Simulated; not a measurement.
Formation energy of the bound charge states of W on the Zr site (W_Zr) in monoclinic ZrO2 (start: the Zr site; 96-site cell, 2×2×2 shifted sampling) against the Fermi level, Zr-rich (Δμ(Zr) = 0.00 eV, Δμ(W) = -0.22 eV, bounded by ZrW2 (Fd-3m); only phases computed here count, gases as isolated molecules at 0 K). Method: PBE, PAW (plane waves to 420 eV).

Set-up: 96-site cell; 2×2×2 shifted k-points; charged states image-corrected; no spin–orbit coupling; not converged in cell size; flagged in the runs: a host whose relaxation on this sampling wasn't shown to rest, a strain field that reaches the edge of the cell.

Left out: charge −1 (level within 0.1 eV of a band edge or past it).

```json
[
 {"E_F − E_VBM (eV)": "0.00", "q = +2": "1.20", "q = +1": "3.46", "q = 0": "6.19"},
 {"E_F − E_VBM (eV)": "0.42", "q = +2": "2.05", "q = +1": "3.89", "q = 0": "6.19"},
 {"E_F − E_VBM (eV)": "0.85", "q = +2": "2.90", "q = +1": "4.31", "q = 0": "6.19"},
 {"E_F − E_VBM (eV)": "1.27", "q = +2": "3.75", "q = +1": "4.74", "q = 0": "6.19"},
 {"E_F − E_VBM (eV)": "1.70", "q = +2": "4.60", "q = +1": "5.16", "q = 0": "6.19"},
 {"E_F − E_VBM (eV)": "2.12", "q = +2": "5.45", "q = +1": "5.59", "q = 0": "6.19"},
 {"E_F − E_VBM (eV)": "2.55", "q = +2": "6.30", "q = +1": "6.01", "q = 0": "6.19"},
 {"E_F − E_VBM (eV)": "2.98", "q = +2": "7.15", "q = +1": "6.44", "q = 0": "6.19"},
 {"E_F − E_VBM (eV)": "3.40", "q = +2": "8.00", "q = +1": "6.86", "q = 0": "6.19"}
]
```

Crossings of the lowest lines: (+2/+1) at 2.27 eV; (+1/0) at 2.72 eV.
